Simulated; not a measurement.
Antifluorite Rb2S, treated with PBEsol (plane waves, PAW).

Settings: plane-wave cutoff 520 eV, 8×8×8 k mesh, Fermi–Dirac smearing 0.01 eV, scalar-relativistic PAW data made under PBE.

Computed at the level's own relaxed cell.

Problem. What does this level give for the band gap, equilibrium lattice constant a and bulk modulus B0?

Solution. 
- band gap = 2.00 eV (on the SCF k mesh)
- equilibrium lattice constant a = 7.674 Å
- bulk modulus B0 = 17.6 GPa

Note: the bulk modulus is −V dP/dV from two relaxed cells at ±2 % in volume.

Spin–orbit coupling is not included.

The computed numbers hold no vibrational or temperature effects.

Cost on a shared machine: around 17 core-seconds (rough).
